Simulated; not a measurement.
Abridged output:

```
Pseudopotential: Mo, paw, valence charge 14
Pseudopotential: S, paw, valence charge 6
Pseudopotential: Te, paw, valence charge 16
Crystal: 12 atoms, lattice volume = 237.650 Å³
Basis set: ecut = 500 eV, 5981 PW (Γ), exchange–correlation on 96×96×768 points (64 copies of the dense FFT grid, shifted against one another)
Bands: 74, of which v1, the nominal top of the filled ones, is band 62 counted from 1 (61 counted from 0)
Symmetry: 12 space group operations
k-points: 38 of 288
Functional: x = r2scan, c = r2scan + rvv10(b = 11.95, C = 0.0093); τ floored in thin density (d = 2e-4 eV/Å³)
SCF iter   1: F=—  HF=-39290.620435 eV  |F-HF|=—  |Δ(HF+E_count)|=         —  Δρ=1.04e-2  dr2=3.70e-1  dr2_τ=1.66e-1  ethr=1.77e-3  ⟨swp⟩=6.1  Hψ=10648  notcnv=0
SCF iter   2: F=—  HF=-39290.754549 eV  |F-HF|=—  |Δ(HF+E_count)|=   1.34e-1  Δρ=4.95e-3  dr2=4.88e-2  dr2_τ=1.29e-2  ethr=2.98e-4  ⟨swp⟩=2.9  Hψ=4920  notcnv=0  defer=95
SCF 1 converged in 11 iterations: F = -39290.764944 eV  dr2 = 1.06e-9
SCF converged after 11 iterations
Free energy (F): -39290.764944 eV
Internal energy: -39290.764278 eV  (E = F + TS)
E sigma→0 (E₀):  -39290.764611 eV
Entropy (-TS):   -0.000666 eV (-0.056 meV/atom)
Fermi energy:    11.595903 eV
--- Forces (eV/Å), atoms counted from 1 ---
  atom   1  Mo    -0.00000000     0.00000000     0.00220758
  atom   2  Mo     0.00000000    -0.00000000    -0.00030310
  atom   3  Mo     0.00000000     0.00000000     0.00030310
  atom   4  Mo     0.00000000    -0.00000000    -0.00220758
  atom   5  S      0.00000000     0.00000000    -0.00011270
  atom   6  Te     0.00000000     0.00000000     0.00094626
  atom   7  S      0.00000000    -0.00000000     0.00015555
  atom   8  S      0.00000000    -0.00000000    -0.00029709
  atom   9  Te     0.00000000    -0.00000000    -0.00094626
  atom  10  S      0.00000000    -0.00000000     0.00011270
  atom  11  S      0.00000000     0.00000000     0.00029709
  atom  12  S      0.00000000     0.00000000    -0.00015555
--- Stress (GPa, compression-positive) ---
        0.003325      -0.000000       0.000000
       -0.000000       0.003325      -0.000000
        0.000000       0.000000      -0.008850
  P = ⅓ Tr σ = -0.0007 GPa (-0.007 kbar)
```

**Question.** What was computed, and what are the main results?

**Answer.** Mo2TeS3, 12 atoms in the cell, with r2SCAN+rVV10/PAW, scalar-relativistic without spin-orbit coupling. The last SCF converged to F = -39290.764944 eV, or -3274.2304 eV per atom, at a pressure of 0.00 GPa. The total energy compares only with runs of the same code, potentials and settings.

These are small ordered cells, not random alloys; other orderings at the same x differ. Spin-orbit coupling, missing from the scalar runs, can matter with Te. No phonon test of stability was made. The cell was made from MoTe2 by this change: x(S) = 0.75, 12 atoms, P-3m1.
